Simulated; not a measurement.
**Harmonic thermodynamics of zinc blende AlN**

Per mole of formula units at the relaxed static volume; finite displacements on a 8×8×8 mesh, DFT at the PBEsol level, k mesh 8×8×8; sums on an interpolated 16×16×16 mesh. The cell is a database entry relaxed within its symmetry; it need not be the phase found at ambient conditions. Dynamical quadrupoles are not included in the interpolation of the phonons between the solved wave vectors. Zero-point energy 18.49 kJ/mol.

```tsv
T (K)	F_vib (kJ/mol)	S (J/mol/K)	C_V (J/mol/K)
100	18.44	2.3	6.1
150	18.24	6.0	13.0
200	17.82	10.7	19.9
250	17.16	15.8	25.9
300	16.24	21.0	30.6
400	13.64	30.8	37.2
600	?	?	?
800	-5.00	60.1	46.1
1000	-18.10	70.5	47.4
```

Fill in the missing entries.


- 600, F_vib (kJ/mol): 5.78
- 600, S (J/mol/K): 47.2
- 600, C_V (J/mol/K): 43.4

Whether this phase is the stable one at each condition was not tested.

The PAW data sets were generated under PBE and serve the other functionals too.
